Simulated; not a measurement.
For PbI2 (R-3m, No. 166), PBEsol (plane waves, PAW) gives:

```
Property                               Value
------------------------------  ------------
equilibrium lattice constant a       4.542 Å
c axis length                       21.447 Å
bulk modulus B0                     8.08 GPa
cohesive energy                 2.77 eV/atom
band gap                             2.19 eV
```

Q: What does r²SCAN (PAW) give for the same quantities?

A: 
- lattice constant a: 4.630 Å (goes up by 1.9 %)
- lattice parameter c: 22.025 Å (increases by 2.7 %)
- bulk modulus: 7.83 GPa (decreases by 3.1 %)
- cohesive energy: 2.55 eV/atom (decreases by 0.22 eV/atom)
- band gap: 2.78 eV (goes up by 0.59 eV)

Changes are worked out from the printed values.

Unless a cell is named, each level is at its own relaxed cell (PBEsol 42.58, r²SCAN 45.43 Å³/atom).

Levels without +SOC leave out spin–orbit coupling, which shifts energies and cells of such heavy elements.

Levels without +SOC have no spin–orbit coupling; where heavier elements are present it shifts gaps, mostly down, and can invert bands. Density-functional gaps are differences of (generalised) Kohn–Sham levels.

Caveats: for a layered or molecular solid the relaxed cell lies over 5 % above the published volume, where the minimum can be shallow (r²SCAN); the bulk modulus is −V dP/dV from two relaxed cells at ±2 % in volume (PBEsol, r²SCAN); the cell comes from a level without a dispersion term, which matters for the spacing of layers, chains or molecules (PBEsol, r²SCAN). The program's density-functional and Hartree–Fock values are scalar-relativistic unless marked +SOC, with PAW data made under PBE.
